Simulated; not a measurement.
Seebeck coefficient (μV/K, mean over directions) of n-type Mg2Ge (Fm-3m) against carrier density, r2SCAN with spin-orbit coupling, rigid bands. Computed gap 0.38 eV; densities at which minority carriers matter at this gap, or further valleys turn the trend, are left out. Conductivity mass 0.27 mₑ (harmonic mean over directions), N_c = 1.1e19 cm⁻³ at 300 K.

| electron density | 300 K |
|---|---|
| 1e18 cm⁻³ | -422 |
| 3e18 cm⁻³ | -329 |
| 1e19 cm⁻³ | [?] |
| 3e19 cm⁻³ | -149 |
| 1e20 cm⁻³ | -82 |
| 3e20 cm⁻³ | [?] |
| 1e21 cm⁻³ | [?] |

**Question.** Fill in the missing entries.

**Answer.** 
- 1e19 cm⁻³, 300 K: -230
- 3e20 cm⁻³, 300 K: -49
- 1e21 cm⁻³, 300 K: -31

Rigid bands with a gap fixed in temperature, one relaxation time for all states, no polarons or phonon drag, and whether or not such doping can be reached.
